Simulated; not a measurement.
Starting geometry of a relaxation of a model of amorphous Si30N41Sc, as a machine-learned potential (CHGNet) left it. It is a model cell: composition and starting density were chosen by hand, and all elements were melted together.

```yaml
crystal:
  lattice:
    - [9.33391, 0.00000, 0.00000]
    - [0.00000, 9.33391, 0.00000]
    - [0.00000, 0.00000, 9.33391]
  atoms:
    - { symbol: Si, position: [0.18635, 0.23393, 0.41805] }
    - { symbol: Si, position: [0.84155, 0.37656, 0.81084] }
    - { symbol: Si, position: [0.51468, 0.66782, 0.80737] }
    - { symbol: Si, position: [0.69035, 0.08341, 0.21151] }
    - { symbol: Si, position: [0.90012, 0.58421, 0.22429] }
    - { symbol: Si, position: [0.34912, 0.98316, 0.91108] }
    - { symbol: Si, position: [0.86643, 0.68989, 0.91144] }
    - { symbol: Si, position: [0.12566, 0.77653, 0.76408] }
    - { symbol: Si, position: [0.11120, 0.47525, 0.93170] }
    - { symbol: Si, position: [0.66313, 0.09432, 0.64552] }
    - { symbol: Si, position: [0.52613, 0.78611, 0.51193] }
    - { symbol: Si, position: [0.95811, 0.21295, 0.59771] }
    - { symbol: Si, position: [0.12523, 0.98776, 0.15126] }
    - { symbol: Si, position: [0.41946, 0.50839, 0.04682] }
    - { symbol: Si, position: [0.98413, 0.27326, 0.14443] }
    - { symbol: Si, position: [0.46954, 0.30680, 0.29057] }
    - { symbol: Si, position: [0.34819, 0.77042, 0.22265] }
    - { symbol: Si, position: [0.80467, 0.61947, 0.52894] }
    - { symbol: Si, position: [0.63719, 0.89333, 0.90591] }
    - { symbol: Si, position: [0.97202, 0.01928, 0.37367] }
    - { symbol: Si, position: [0.66638, 0.34400, 0.54693] }
    - { symbol: Si, position: [0.60067, 0.57369, 0.29717] }
    - { symbol: Si, position: [0.18264, 0.97840, 0.60223] }
    - { symbol: Si, position: [0.44819, 0.02215, 0.42513] }
    - { symbol: Si, position: [0.69168, 0.36589, 0.08801] }
    - { symbol: Si, position: [0.91711, 0.02295, 0.85313] }
    - { symbol: Si, position: [0.19324, 0.48417, 0.23660] }
    - { symbol: Si, position: [0.09511, 0.74113, 0.40455] }
    - { symbol: Si, position: [0.84865, 0.89764, 0.13210] }
    - { symbol: Si, position: [0.51563, 0.29293, 0.84348] }
    - { symbol: N, position: [0.66289, 0.68753, 0.43268] }
    - { symbol: N, position: [0.90281, 0.72490, 0.09883] }
    - { symbol: N, position: [0.46531, 0.84147, 0.87947] }
    - { symbol: N, position: [0.17226, 0.59999, 0.79493] }
    - { symbol: N, position: [0.15658, 0.78718, 0.57363] }
    - { symbol: N, position: [0.21202, 0.94739, 0.78345] }
    - { symbol: N, position: [0.69093, 0.71480, 0.86480] }
    - { symbol: N, position: [0.56849, 0.41671, 0.40456] }
    - { symbol: N, position: [0.92759, 0.51835, 0.89284] }
    - { symbol: N, position: [0.55795, 0.25335, 0.66532] }
    - { symbol: N, position: [0.08125, 0.88962, 0.30302] }
    - { symbol: N, position: [0.42005, 0.14913, 0.90256] }
    - { symbol: N, position: [0.29154, 0.34501, 0.31662] }
    - { symbol: N, position: [0.28778, 0.08987, 0.49135] }
    - { symbol: N, position: [0.28243, 0.91214, 0.09391] }
    - { symbol: N, position: [0.73272, 0.01317, 0.79764] }
    - { symbol: N, position: [0.78016, 0.19508, 0.52498] }
    - { symbol: N, position: [0.69065, 0.34065, 0.90739] }
    - { symbol: N, position: [0.23778, 0.52159, 0.06352] }
    - { symbol: N, position: [0.79541, 0.23338, 0.16398] }
    - { symbol: N, position: [0.50796, 0.36068, 0.12171] }
    - { symbol: N, position: [0.46135, 0.49639, 0.86864] }
    - { symbol: N, position: [0.45461, 0.66851, 0.63247] }
    - { symbol: N, position: [0.07521, 0.15064, 0.26893] }
    - { symbol: N, position: [0.01492, 0.44094, 0.22910] }
    - { symbol: N, position: [0.22938, 0.64458, 0.32444] }
    - { symbol: N, position: [0.93216, 0.20828, 0.77986] }
    - { symbol: N, position: [0.78299, 0.46729, 0.63297] }
    - { symbol: N, position: [0.09157, 0.32887, 0.53906] }
    - { symbol: N, position: [0.95617, 0.82773, 0.81668] }
    - { symbol: N, position: [0.73531, 0.51896, 0.18514] }
    - { symbol: N, position: [0.52994, 0.13108, 0.29948] }
    - { symbol: N, position: [0.93677, 0.64557, 0.40465] }
    - { symbol: N, position: [0.47532, 0.64275, 0.17122] }
    - { symbol: N, position: [0.07609, 0.30067, 0.98849] }
    - { symbol: N, position: [0.67836, 0.94947, 0.07821] }
    - { symbol: N, position: [0.01296, 0.04040, 0.55158] }
    - { symbol: N, position: [0.97651, 0.00833, 0.03752] }
    - { symbol: N, position: [0.81210, 0.97338, 0.30122] }
    - { symbol: N, position: [0.42486, 0.85132, 0.36699] }
    - { symbol: N, position: [0.56274, 0.96459, 0.55966] }
    - { symbol: Sc, position: [0.26053, 0.55005, 0.60084] }
```

Computed with PBE, scalar-relativistic without spin-orbit coupling (plane waves to 420 eV, PAW). Sampling: the zone centre alone; Fermi-Dirac width 0.02 eV; no spin polarisation. The cell may change its volume and shape.

Neighbours within Si-Si 2.60 Å, Si-N 2.12 Å, Si-Sc 2.93 Å, N-N 1.70 Å, N-Sc 2.65 Å, Sc-Sc 3.41 Å count as bonded. Two cations that share two anions don't count as bonded, nor two that share one unless they lie closer than Si-Si 2.38 Å, Si-Sc 2.85 Å, Sc-Sc 3.32 Å.

Question: What does the relaxation do?

Answer: The energy falls by 30 meV/atom in 16 steps, and the largest force component goes from 0.81 to 0.028 eV/Å. Self-consistency was reached. The volume changes by +0.4 %, to 816.1 Å³ (the energy change holds a step of up to some meV/atom where a fresh plane-wave basis is taken at the new cell). Stress components of up to 0.1 GPa stay. Mean coordination at one set of cut-offs (metal atoms count anions alone where O, N, F or Cl are present): Si 3.97 to 3.97, N 2.98 to 3.00, Sc 3.00 to 4.00. A later run seeded with moments lost them.

Question: How do the atoms move (Å, apart from the cell's own change and a common shift)?

Answer: 
```
atom     dx     dy     dz
----  -----  -----  -----
Sc72   0.25  -0.12   0.37
N34   -0.15  -0.14  -0.05
N65    0.09  -0.10   0.12
Si18   0.05  -0.07  -0.15
N52   -0.15  -0.01  -0.09
N53    0.13  -0.02   0.01
N39   -0.04  -0.04   0.11
N37   -0.02   0.00   0.12
Si8   -0.09  -0.07  -0.05
Si19  -0.04   0.03   0.11
N56   -0.05   0.01  -0.10
Si9   -0.06  -0.08   0.05
N68   -0.10   0.04   0.02
Si14  -0.07   0.05  -0.05
Si28   0.07  -0.07   0.00
N45   -0.08   0.06  -0.01
Si11   0.08  -0.04  -0.03
Si25  -0.02   0.09   0.01
N64   -0.08   0.04  -0.03
N46   -0.01   0.01   0.09
Si23   0.07  -0.03  -0.04
Si22   0.00   0.05  -0.07
N49   -0.01   0.06  -0.06
N51    0.02   0.07  -0.04
N31    0.04   0.04  -0.06
N61    0.00   0.05   0.06
N48   -0.03   0.08   0.00
N66    0.01   0.00   0.08
N59    0.06  -0.03  -0.05
N55    0.00   0.03  -0.07
Si13  -0.04   0.07  -0.02
N38   -0.05   0.05  -0.04
Si29   0.02   0.01   0.07
N57   -0.03   0.04  -0.06
Si27  -0.01   0.00  -0.07
N69    0.05  -0.02   0.05
N44    0.05  -0.03  -0.05
Si3    0.05   0.04   0.02
N43    0.02  -0.03  -0.06
N63    0.06  -0.04   0.00
Si4    0.00   0.01   0.07
N50   -0.03   0.04   0.03
N42    0.04  -0.03  -0.03
Si12   0.03   0.03  -0.04
Si26  -0.05   0.03   0.01
N40    0.05   0.02   0.00
N36   -0.01  -0.05  -0.02
Si21  -0.01   0.04  -0.03
N71    0.05  -0.02   0.00
Si17  -0.05   0.02  -0.01
Si16  -0.01   0.02  -0.05
Si2   -0.05   0.00   0.01
N67    0.05  -0.01   0.01
Si15  -0.04   0.00  -0.03
N35    0.03  -0.03   0.00
Si1    0.00  -0.01  -0.05
N32    0.04   0.03   0.00
N58    0.02   0.04   0.00
N47   -0.01   0.04   0.02
Si7   -0.02   0.01   0.04
N70   -0.02  -0.04   0.01
N41   -0.04  -0.01  -0.01
Si30   0.03  -0.02  -0.02
N54   -0.04   0.02   0.01
Si6   -0.03  -0.02   0.00
N33    0.00  -0.01   0.04
Si20   0.03  -0.01   0.02
Si10   0.03  -0.02   0.01
N60    0.00  -0.01  -0.02
Si24   0.00  -0.01  -0.02
N62    0.02   0.00   0.00
Si5    0.00   0.00   0.00
```
